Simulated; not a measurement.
Input and output of a self-consistent single point for Sr₃SbN (Pm-3m, 5 atoms in the cell) (unnamed code).

Level of theory: PBEsol, PAW files made with PBE (plane waves; the unnamed code).

The change in words: lattice scaled by 0.98. Reference geometry:
```
Sr3SbN
1.0
    5.19497     0.00000     0.00000
    0.00000     5.19497     0.00000
    0.00000     0.00000     5.19497
Sr Sb N
3 1 1
Direct
  0.00000   0.50000   0.50000
  0.50000   0.00000   0.50000
  0.50000   0.50000   0.00000
  0.00000   0.00000   0.00000
  0.50000   0.50000   0.50000
```

Reference input (self-consistent single point, DFT, PBEsol, plane waves, PAW files made with PBE): kpoints.mp_grid.grid = 5 5 5; hamiltonian.xc = pbesol; hamiltonian.pseudopotentials = {kind: paw} (the program's default PAW files); scf.occupations.method = fermi_dirac; scf.occupations.width = 0.02 eV. This run's input differs from it in these lines:

```diff
@@ -2,5 +2,5 @@
   lattice:
-    - [5.194970, 0.000000, 0.000000]
-    - [0.000000, 5.194970, 0.000000]
-    - [0.000000, 0.000000, 5.194970]
+    - [5.091071, 0.000000, 0.000000]
+    - [0.000000, 5.091071, 0.000000]
+    - [0.000000, 0.000000, 5.091071]
   atoms:
```

Output (repeated stretches shortened):

```
SCF iter   1: F=—  HF=-17269.806780 eV  |F-HF|=—  |Δ(HF+E_count)|=         —  Δρ=3.60e-2  dr2=4.81e0  ethr=3.10e-3  ⟨swp⟩=11.1  Hψ=1870  notcnv=0
all-band conjugate gradients solve this SCF's bands
preconditioner: auto → Resta (q_TF=auto, 2.321 Å⁻¹)
SCF iter   2: F=—  HF=-17268.643502 eV  |F-HF|=—  |Δ(HF+E_count)|=    1.16e0  Δρ=2.09e-2  dr2=1.16e0  ethr=3.10e-3  ⟨swp⟩=3.1  Hψ=685  notcnv=0  defer=7
   [... lines left out ...]
SCF iter   6: F=—  HF=-17268.295503 eV  |F-HF|=—  |Δ(HF+E_count)|=   5.93e-4  Δρ=3.36e-4  dr2=1.70e-4  ethr=1.10e-5  ⟨swp⟩=3.2  Hψ=584  notcnv=0  defer=8
SCF iter   7: F=—  HF=-17268.295535 eV  |F-HF|=—  |Δ(HF+E_count)|=   3.14e-5  Δρ=7.45e-5  dr2=1.10e-5  ethr=3.41e-7  ⟨swp⟩=2.3  Hψ=428  notcnv=0  defer=8
SCF iter   8: F=—  HF=-17268.295467 eV  |F-HF|=—  |Δ(HF+E_count)|=   6.76e-5  Δρ=1.88e-5  dr2=5.84e-7  ethr=2.20e-8  ⟨swp⟩=2.0  Hψ=433  notcnv=0  defer=8
SCF iter   9: F=-17268.295467 eV  HF=-17268.295467 eV  |F-HF|=6.75e-9  |Δ(HF+E_count)|=   1.41e-7  Δρ=3.70e-6  dr2=1.35e-8  ethr=2.00e-10  ⟨swp⟩=14.7  Hψ=1790  notcnv=0
SCF 1 converged in 9 iterations: F = -17268.295467 eV  dr2 = 1.35e-8
Free energy (F): -17268.295467 eV
Internal energy: -17268.295199 eV  (E = F + TS)
E sigma→0 (E₀):  -17268.295333 eV
Entropy (-TS):   -0.000268 eV (-0.054 meV/atom)
Fermi energy:    9.217554 eV
--- Forces (eV/Å), atoms counted from 1 ---
  atom   1  Sr     0.00000000     0.00000000     0.00000000
   [... zero for the other atoms too ...]
--- Stress (GPa, compression-positive) ---
        1.277708       0.000000       0.000000
        0.000000       1.277708       0.000000
        0.000000       0.000000       1.277708
  P = ⅓ Tr σ = 1.2777 GPa (12.777 kbar)
  The stress holds the Pulay correction. Without it, at fixed plane waves, as pw.x and ABINIT print it: P = 1.2260 GPa
```

The run converged in 9 iterations. Against the reference run the free energy drops by 3.0 meV/atom, the pressure goes from -1.70 to 1.28 GPa and the gap on the mesh goes from 0.252 to 0.126 eV.

The starting cell comes from a database of computed structures (which also holds hypothetical and non-ambient phases and stackings), without a prior relaxation at this level. For this run, on top of that: lattice scaled by 0.98. Spin-orbit coupling is off. The unnamed code's pressure includes its estimate of the finite-basis (Pulay) stress.

Keys are those of the unnamed code.
